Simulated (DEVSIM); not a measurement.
**abrupt In0.49Ga0.51P p-n junction**

Device: abrupt In0.49Ga0.51P p-n junction, at 300 K.

| layer (left to right) | material | thickness (μm) | Nd (cm⁻³) | Na (cm⁻³) | τn (s) | τp (s) |
|---|---|---|---|---|---|---|
| 1 | In0.49Ga0.51P | 0.890 | - | 2.8e14 | 7.6e-9 | 7.6e-9 |
| 2 | In0.49Ga0.51P | 150 | 6e14 | - | 7.6e-9 | 7.6e-9 |

Left contact: ohmic. Right contact: ohmic. Voltage is applied to the left contact. Recombination: SRH at mid-gap, Auger. Mobility is μmin + (μ − μmin)/(1 + (N/Nref)^α).

This is a model device: material constants are rounded textbook-type values typed into the input, and sizes, dopings and lifetimes were drawn at random. Values at 300 K.

```csv
parameter,In0.49Ga0.51P
gap (eV),1.89
affinity (eV),4
permittivity,11.8
Nc (cm⁻³),9e17
Nv (cm⁻³),1.3e19
μn (cm²/Vs),1500
μp (cm²/Vs),80
"μn,min",400
"μp,min",15
"Nref,n",2e16
"Nref,p",1.5e17
αn,0.7
αp,0.8
Cn (cm⁶/s),3e-30
Cp (cm⁶/s),3e-30
```

DEVSIM, 1D drift-diffusion, Boltzmann statistics, complete ionisation; no tunnelling, impact ionisation, image-force lowering or self-heating.

```
Property                                           Result
---------------------------------------------  ----------
Potential step across the device at zero bias     1.423 V
Largest field in the device at zero bias       11000 V/cm
Dark forward voltage at 1 A/cm²                   1.425 V
```

Small-signal capacitance in reverse bias (quasi-static):

```json
[
 {"V (V)": "-0.4", "C (nF/cm²)": "4.64"},
 {"V (V)": "-1", "C (nF/cm²)": "4.14"},
 {"V (V)": "-2", "C (nF/cm²)": "3.57"},
 {"V (V)": "-3", "C (nF/cm²)": "3.19"},
 {"V (V)": "-4", "C (nF/cm²)": "2.91"},
 {"V (V)": "-6", "C (nF/cm²)": "2.52"},
 {"V (V)": "-8", "C (nF/cm²)": "2.25"},
 {"V (V)": "-10", "C (nF/cm²)": "2.05"},
 {"V (V)": "-13", "C (nF/cm²)": "1.83"},
 {"V (V)": "-16", "C (nF/cm²)": "1.67"},
 {"V (V)": "-20", "C (nF/cm²)": "1.51"}
]
```

Dark forward current:

(V (V), J (A/cm²)): (0.05, 7.1e-14); (0.15, 7.2e-13); (0.20, 2.0e-12); (0.30, 1.5e-11); (0.40, 1.1e-10); (0.50, 8.2e-10); (0.55, 2.3e-9); (0.65, 1.7e-8); (0.75, 1.3e-7); (0.80, 3.8e-7); (0.90, 3.4e-6); (1.00, 4.4e-5); (1.05, 0.00019); (1.15, 0.0046); (1.25, 0.092); (1.35, 0.52); (1.40, 0.84); (1.50, 1.6); (1.60, 2.4); (1.65, 2.8); (1.75, 3.6); (1.85, 4.4); (1.90, 4.9); (2.00, 5.7); (2.10, 6.6); (2.20, 7.4); (2.25, 7.9); (2.35, 8.8)
